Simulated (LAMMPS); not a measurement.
Al (fcc) at 420 K and zero pressure, started from the crystal, with several potentials, in cells of their own sizes.

Interatomic potentials used:
- EAM-type AlFe_mm.eam.fs: classical MD, pair style eam/fs, file AlFe_mm.eam.fs (LAMMPS); Mendelev, Srolovitz, Ackland and Han, J Mater Res 20, 208-218 (2005)
- MEAM MoCoNiVFeAlCr_2nn.meam: classical MD, pair style meam, file MoCoNiVFeAlCr_2nn.meam (LAMMPS); Wang, J., Kwon, H., Kim, H.S. et al. A neural network model for high entropy alloy design. npj Comput Mater 9, 60 (2023).
- MEAM library.meam-Al: classical MD, pair style meam, file library.meam (library.meam-Al) (LAMMPS); Baskes, Phys Rev B, 46, 2727-2742 (1992)
- bond-order AlCu.bop.table: classical MD, pair style bop, file AlCu.bop.table (LAMMPS); Zhou, Ward, and Foster, Phys. Chem. Chem. Phys., under consideration

```csv
potential,state,volume,first peak of g(r),coordination number,mean phonon frequency,rough cost (ms per atom and simulated ps)
bond-order AlCu.bop.table,crystal; no diffusion seen in 15 ps,16.6879 ± 0.0004 Å³/atom,"2.86 Å, height 6.1",12.0 (counted to 3.46 Å),6.1 THz,10 to 30
EAM-type AlFe_mm.eam.fs,crystal; no diffusion seen in 30 ps,16.9000 ± 0.0001 Å³/atom,"2.86 Å, height 5.8",12.0 (counted to 3.50 Å),5.9 THz,1 to 3
MEAM MoCoNiVFeAlCr_2nn.meam,crystal; no diffusion seen in 30 ps,16.9803 ± 0.0010 Å³/atom,"2.86 Å, height 6.0",12.0 (counted to 3.50 Å),6.0 THz,3 to 10
MEAM library.meam-Al,crystal; no diffusion seen in 30 ps,16.7011 ± 0.0003 Å³/atom,"2.86 Å, height 6.5",12.0 (counted to 3.50 Å),7.4 THz,3 to 10
```

Costs are rough: whole-run CPU time with set-up and analysis, from shared machines, in bands a factor of about three wide.

Caution: the potential EAM-type AlFe_mm.eam.fs is made for dilute Fe in Al.

Caution: the potential MEAM library.meam-Al is a first-neighbour MEAM set with a 4 Å cutoff, used here without a parameter file and away from the static properties it was fitted to.

States go by the mean squared displacement: a species diffuses where it passes 1.5 Å², still rises and gives D over 1e-6 cm²/s; a crystal has left its structure where atoms lie 0.35 Å off their sites on average or a cubic box changes its shape by 3 %, or the axial ratios of another lie 8 % off the starting cell's, which the potential's own relaxation can also do.

Uncertainties are statistical and leave out the potential's own error.
